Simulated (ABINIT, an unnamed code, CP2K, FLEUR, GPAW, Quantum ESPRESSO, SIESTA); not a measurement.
# Sn (P-1, 2 atoms in the cell) computed with different codes at matched settings

Self-consistent single point, at a second geometry (atoms moved at random). First geometry:

```
CELL_PARAMETERS angstrom
     -2.91500     2.91500     1.59000
      2.91500    -2.91500     1.59000
      2.91500     2.91500    -1.59000
ATOMIC_POSITIONS crystal
  Sn 0.25000 0.75000 0.50000
  Sn 0.00000 0.00000 0.00000
```

Second geometry:
```yaml
crystal:
  lattice:
    - [-2.91500, 2.91500, 1.59000]
    - [2.91500, -2.91500, 1.59000]
    - [2.91500, 2.91500, -1.59000]
  atoms:
    - { symbol: Sn, position: [0.25588, 0.74686, 0.50217] }
    - { symbol: Sn, position: [0.99412, 0.00314, 0.99783] }
```

Shared settings, as the unnamed code writes them: kpoints.mp_grid.grid = 8 8 8; scf.occupations.method = gaussian; scf.occupations.width = 0.1 eV. Potentials and cutoffs stand in the table.

```tsv
code	model	ΔF from the first geometry (meV/atom)	pressure (GPa)	largest force (eV/Å)	cutoff
FLEUR	PBE, all-electron FLAPW (FLEUR), scalar-relativistic valence	–	–	0.304	Kmax 3.8 1/bohr
Quantum ESPRESSO	PBE, GBRV 1.5 ultrasoft (PBE) pseudopotentials	5.8	2.70	0.300	40 Ry
ABINIT	PBE, norm-conserving pseudopotentials (PseudoDojo nc-sr-05 PBE standard)	5.8	2.76	0.302	36 Ha
CP2K	PBE, GPW, DZVP-MOLOPT-SR-GTH basis, GTH-PBE potentials (GTH_POTENTIALS)	5.8	4.12	0.302	grid 400 Ry
unnamed code	PBE, default PAW files	5.8	2.80	0.301	default
GPAW	PBE, GPAW PAW datasets PBE (gpaw-data 1.0.1)	5.7	2.42	0.296	550 eV
SIESTA	GGA PBE, numerical atomic orbitals DZP, PseudoDojo PBE standard norm-conserving potentials (rewritten from UPF to PSML)	6.6	3.44	0.344	grid 350 Ry
```

A dash marks a value that a program does not give, or that is left out as unsure.

The spread over the programs that give each value: ΔF from the first geometry within 0.9 meV/atom; pressure within 1.70 GPa; largest force within 0.048 eV/Å.

CP2K and SIESTA use small atom-centred bases, whose incompleteness enters pressures, forces and empty levels differently from a plane-wave cutoff. FLEUR treats all electrons, but the usual bases taken here (sphere radii, linearisation, local orbitals, empty states) were not tested for convergence, so the values are no reference for the others. The unnamed code's pressure is given at a fixed set of plane waves, as the other plane-wave codes print theirs; with its correction for the finite basis it is 2.84 GPa. In the pressure, CP2K (by 1.39) lies more than 1 GPa from the median of the plane-wave programs.

The starting cell has typed, rounded lattice constants, without a prior relaxation at this level. For this run, on top of that: atoms moved at random.

Left out of this page: Elk (not drawn, or without a comparable value).

Keys are those of the unnamed code.
